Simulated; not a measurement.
# DMAC on Si(111):F

Surface: Si(111) 1x1 surface, 6 top atoms, 3 bilayers, bottom bilayer H-capped and fixed, every top atom capped by F; cell 11.5 x 6.6 Å; about 7 Å thick over the host's atoms, 18 atoms held. Level of theory: PBE-D3(BJ) (plane waves to 420 eV, PAW). k mesh 1 x 2 x 1. The slab states were run without spin polarisation. A thicker slab, a larger cell or a denser mesh can move such energies by a tenth of an eV or more. Electronic energies at 0 K: ends relaxed, saddle points by climbing-image NEB or a search from the band's top, no zero-point energy. The saddle order is not shown. The ends were relaxed from one prepared geometry each.

| step | adsorption (eV) | barrier (eV) | reaction energy (eV) | product desorption (eV) | outcome |
|---|---|---|---|---|---|
| DMAC takes up the surface F and binds its Cl to the Si, without letting go of the Cl (incomplete swap) | -0.43 | - | -0.17 | - | barrier 0.23 eV forward and 0.40 eV back, reaction energy -0.17 eV; in the end state Cl bridges Si (2.14 Å) and Al (2.61 Å), so these energies are not those of a full Cl/F exchange |
| DMAC swaps its C for the surface F | -0.46 | - | -0.76 | - | the path holds the step and a further gradual relaxation: its top lies 0.77 eV over the relaxed start, the energy is near +0.03 eV before the rise and -0.66 eV after the fall, and the fully relaxed end lies at -0.76 eV (the top comes from a saddle search, the energies along the path from an unfinished band) |

Negative energies mean that energy is released. Adsorption energies are against the free molecule and the surface state that the step starts from.

Here DMAC is dimethylaluminium chloride monomer.
